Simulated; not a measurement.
Data:

```
CELL_PARAMETERS angstrom
      0.00000     3.09821     3.06722
      3.09821     0.00000     3.06722
      3.09821     3.09821     0.00000
ATOMIC_POSITIONS crystal
  Cd 0.00000 0.00000 0.00000
  Se 0.25000 0.25000 0.25000
```

No spin polarisation.

Calculations: PBE, scalar-relativistic without spin-orbit coupling. k-mesh 9×9×9 (Γ-centred); smearing 0.05 eV (Fermi–Dirac).

Task: Predict the gap character, pressure and electron mass.

Result: The gap character comes out as direct at Γ, the pressure (mean of the normal stresses, compression positive) comes out as 0.45 GPa and the electron mass is 0.054 mₑ (at Γ).

The cells carry an imposed strain or load. Effective masses come from finite differences of ±0.01 Å⁻¹. Whether these cells are dynamically stable was not tested. The cell was made from CdSe in the zinc blende structure (space group F-43m, No. 216) by this change: uniaxial strain ε_zz = −1.00 %.
